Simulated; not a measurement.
**BeBr2 (Ibam, No. 72): band gap by level of theory**

No measured value is used here.

```json
[
 {"level (code)": "LDA", "value (eV)": "4.95", "cell (Å³/atom)": "24.37"},
 {"level (code)": "PBEsol", "value (eV)": "5.17", "cell (Å³/atom)": "29.25"},
 {"level (code)": "r²SCAN", "value (eV)": "5.97", "cell (Å³/atom)": "28.70"},
 {"level (code)": "r²SCAN-D4", "value (eV)": "6.01", "cell (Å³/atom)": "27.00"},
 {"level (code)": "r²SCAN+rVV10", "value (eV)": "5.85", "cell (Å³/atom)": "26.18"},
 {"level (code)": "HSE06", "value (eV)": "6.52", "cell (Å³/atom)": "28.70"},
 {"level (code)": "PBE0", "value (eV)": "7.24", "cell (Å³/atom)": "28.70"}
]
```

Computed values are for a static lattice. Levels without +SOC have no spin–orbit coupling; where heavier elements are present it shifts gaps, mostly down, and can invert bands.  LDA, PBEsol, r²SCAN, r²SCAN-D4, r²SCAN+rVV10, HSE06, PBE0: the gap is read on the k mesh or supercell of the run alone and can be too large. Values are at the level's own relaxed cell; HSE06 at the r²SCAN cell; PBE0 at the r²SCAN cell. K meshes differ between the levels. The program's density-functional and Hartree–Fock values are scalar-relativistic unless marked +SOC, with PAW data made under PBE.

The program is a first-principles code.
